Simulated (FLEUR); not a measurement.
## Equation of state of wurtzite BN (space group 186): energy against volume (FLEUR, LDA)

```yaml
crystal:
  lattice:
    - [2.45082, 0.00000, 0.00000]
    - [-1.22541, 2.12248, 0.00000]
    - [0.00000, 0.00000, 4.05587]
  atoms:
    - { symbol: B, position: [0.33333, 0.66667, 0.00000] }
    - { symbol: B, position: [0.66667, 0.33333, 0.50000] }
    - { symbol: N, position: [0.33333, 0.66667, 0.37500] }
    - { symbol: N, position: [0.66667, 0.33333, 0.87500] }
```

Level of theory: LDA (Vosko-Wilk-Nusair), all-electron FLAPW (FLEUR), scalar-relativistic valence run with FLEUR. Settings: Kmax = 5.24 1/bohr; GmaxXC = 21 1/bohr; xcFunctional = vwn; jspins = 1; l_soc = F; mode = hist; fermiSmearingEnergy = 0.00036749 Htr; mesh (inpgen div1-3) = 15 15 8; inpgen gamma flag = true; Gmax = 21 1/bohr; numbands = 0; maxIterBroyd = 15; imix = Anderson; alpha = 0.05; precondParam = 0; minDistance = 1e-05 me/bohr^3. The cell above is the first row's. The rows scale it uniformly. In all rows fractional positions and the k mesh are held. E is the free energy at the stated smearing, counted from the lowest row.

```csv
V (Å^3/atom),E (meV/atom)
5.274,?
5.389,33.36
5.504,15.40
5.618,4.53
5.733,0.00
5.848,1.49
5.962,8.22
6.077,19.93
6.192,36.04
```

Task: Using the third-order Birch-Murnaghan form, a cubic in V^(-2/3), estimate the missing E at V = 5.274 from the other rows, showing the fit.

Result: With u = V^(-2/3) - 0.310, the rows have u = 0.015333, 0.010785, 0.006431, 0.002185, -0.001921, -0.005861, -0.009710, -0.013440. Least squares gives E = 0.105 - 393.07·u + 168568·u² - 91348·u³. Residuals (row less fit): -0.019, 0.042, 0.006, -0.050, 0.007, 0.002, 0.031, -0.019; standard error 0.039 (degrees of freedom: 4). Its minimum lies at u = 0.001167, so V0 = (0.311167)^(-3/2) = 5.761. There d²E/du² = 336500 and d³E/du³ = -548100, so B0 = (4/9) × 5.761^(-7/3) × 336500 × 0.160218 = 403 GPa (the last factor turns the table's units into GPa), and B0' = 4 + (2/3) × 0.311167 × (-548100)/336500 = 3.7. At the withheld row, u = 0.020045, so E = 0.105 - 393.07 × 0.020045 + 168568 × 0.020045² - 91348 × 0.020045³ = 59.221 meV/atom. The calculation gives 59.31 meV/atom, 0.089 meV/atom above the prediction (0.2 % of the range of E in the table). The row lies outside the fitted rows, so this is an extrapolation. From the scatter of the fitted rows alone, a prediction at this place has a standard error of 0.115 meV/atom, so the miss is 0.8 times that.

Carrying the step between the two nearest rows on in a straight line would have given 51.32, off by 7.99; series whose last step already gives the withheld value aren't shown. The scan was laid around a cell of about the measured size, scaled by a guess for this functional; axis ratios and inner coordinates come from that cell. This is a metastable polymorph. The runs keep the symmetry of the cell, so they don't test it for distortions. Values depend on the basis (sphere radii, cutoffs, local orbitals), which need not be converged. The shape of the cell and the inner coordinates aren't relaxed, so V0 and B0 belong to this uniform scaling; a relaxed crystal lies no higher in energy and is usually softer. Cutoffs and mesh are single choices, not tested for convergence of this quantity. Series with a scatter that would blur these digits, or in which a gap closes, are not shown. Nor are scans whose minimum lies at an end fitted in this form.
